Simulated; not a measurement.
# Step by step: energy of the reaction between neutral defects in WC (P-6m2)

We look at the energy of the reaction between neutral defects in WC (P-6m2). Reaction: cell B + W (bcc) → cell A + C (graphite). The sign is products less reactants.

A: a supercell of 54 sites of WC (P-6m2) with one empty C site amid 6 W; spin state with PBE: run without spin.

B: a supercell of 54 sites of WC (P-6m2) with one empty W site amid 6 C; spin state with PBE: run without spin.

Method: PAW, neutral cells at 0 K with nuclei at rest, on structures from PBE+D3(BJ). The program runs with its default PAW set. Other levels take these structures. The lattices are those relaxed with PBE+D3(BJ), so at other levels the solids can be strained, which adds to the spread. Larger cells are relaxed from a start prepared with the learned potential CHGNet, on a coarser mesh till forces fall under 0.03 eV/Å, which some starts already meet. The PAW files were made for PBE and serve at the other functionals too. Space groups of crystals are read within 0.01 Å. The runs are scalar-relativistic, without spin-orbit coupling. Cell A has symmetry P-6m2 within 0.02 Å and got no random move, so less symmetric positions, which may lie lower, weren't tried. Cell B has symmetry P-6m2 within 0.02 Å and got no random move, so less symmetric positions, which may lie lower, weren't tried.

Total energies of the cells in eV, at zero smearing width. They compare only within one column; the weights balance every element.

```tsv
cell	atoms	weight	r2SCAN+D4	PBEsol
A: WC:V_C	53	+1	-287286.10561	-283351.30741
B: WC:V_W	53	−1	-277136.29363	-273337.27397
C (graphite)	4	+1/4	-1006.96431	-986.75221
W (bcc)	1	−1	-10397.51795	-10256.56563
```

r2SCAN+D4: (-287286.10561) − (-277136.29363) + 1/4 × (-1006.96431) − (-10397.51795) = -4.035 eV.

PBEsol: (-283351.30741) − (-273337.27397) + 1/4 × (-986.75221) − (-10256.56563) = -4.156 eV.

What follows from the r2SCAN+D4 value: Per mole of the reaction as written, -4.035 eV × 96.485 = -389.3 kJ.
